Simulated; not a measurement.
Base system: CdSe in the zinc blende structure (space group F-43m, No. 216; a = 6.196 Å). Axes: x, y, z lie along the cube axes.

(Cell as relaxed with PBE.)

Levels (PAW, earlier PAW set): PBE (420 eV, no SOC); r2SCAN (500 eV, scalar-relativistic without spin-orbit coupling).

Each level relaxes its own structure.

```
base                      PBE    r2SCAN
-------------------  --------  --------
volume per atom      29.74 Å³  28.84 Å³
lattice parameter a   6.196 Å   6.133 Å
band gap              0.49 eV   1.03 eV
```

It is then changed as follows: a pure shear with ε_xy = ε_yx = 0.0060, atoms relaxed at fixed cell.

```json
[
 {"quantity": "shift of the gap caused by the change", "PBE": "-0.03 eV", "r2SCAN": "(withheld)"},
 {"quantity": "band gap", "PBE": "0.47 eV", "r2SCAN": "(withheld)"},
 {"quantity": "electron mass (principal values)", "PBE": "0.051, 0.052, 0.053 mₑ (at Γ)", "r2SCAN": "(withheld)"},
 {"quantity": "stress (xx, yy, zz, yz, xz, xy; compression positive)", "PBE": "(-0.01, -0.01, -0.01, 0.00, 0.00, -0.25) GPa", "r2SCAN": "(withheld)"}
]
```

Q: What does r2SCAN give?

A: 
- shift of the gap caused by the change, r2SCAN: -0.03 eV
- band gap, r2SCAN: 1.01 eV
- electron mass (principal values), r2SCAN: 0.093 mₑ (at Γ)
- stress (xx, yy, zz, yz, xz, xy; compression positive), r2SCAN: (0.00, 0.00, 0.00, 0.00, 0.00, -0.27) GPa

PBE's band gap lies 0.54 eV below r2SCAN's; the two agree on the shift of the gap caused by the change. Neither level is exact; r2SCAN is the comparison here, not a measurement.

The cells carry an imposed strain or load. Masses are band curvatures over ±0.01 Å⁻¹ around the edge. One number stands for values within 4 % of each other. Whether these cells are dynamically stable was not tested.
